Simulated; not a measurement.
An armchair WS2 nanoribbon, N = 6, bare edges, off equilibrium:

```xyz
18
Lattice="19.0000 0.0000 0.0000 0.0000 14.5000 0.0000 0.0000 0.0000 5.5079" Properties=species:S:1:pos:R:3 pbc="T T T"
S      5.5250     5.6933     3.6719
W      5.5250     7.2500     1.8360
S      5.5250     8.8066     3.6719
S      7.1150     5.6933     0.9180
W      7.1150     7.2500     4.5899
S      7.1150     8.8066     0.9180
S      8.7050     5.6933     3.6719
W      8.7050     7.2500     1.8360
S      8.7050     8.8066     3.6719
S     10.2950     5.6933     0.9180
W     10.2950     7.2500     4.5899
S     10.2950     8.8066     0.9180
S     11.8850     5.6933     3.6719
W     11.8850     7.2500     1.8360
S     11.8850     8.8066     3.6719
S     13.4750     5.6933     0.9180
W     13.4750     7.2500     4.5899
S     13.4750     8.8066     0.9180
```

Level of theory: PBE (plane waves to 420 eV, PAW). Mesh 1×1×6. No spin polarisation, so a magnetic state wasn't tested. Periodic along z alone, with about 11 Å of vacuum beside it. An idealised model, cut from the flat sheet. Values not marked SOC lack spin–orbit coupling. Fermi–Dirac width 0.02 eV.

Q: What forces act on the atoms (eV/Å, in the order given)?

A: 
```tsv
atom	Fx	Fy	Fz
S1	-0.619	0.465	-1.039
W2	2.268	0.000	1.918
S3	-0.619	-0.465	-1.039
S4	-0.575	-0.097	-0.153
W5	-0.421	0.000	0.670
S6	-0.575	0.097	-0.153
S7	0.109	-0.335	0.042
W8	0.060	0.000	-0.288
S9	0.109	0.335	0.042
S10	-0.109	-0.335	0.042
W11	-0.060	0.000	-0.288
S12	-0.109	0.335	0.042
S13	0.575	-0.097	-0.153
W14	0.421	0.000	0.670
S15	0.575	0.097	-0.153
S16	0.619	0.465	-1.039
W17	-2.268	0.000	1.918
S18	0.619	-0.465	-1.039
```
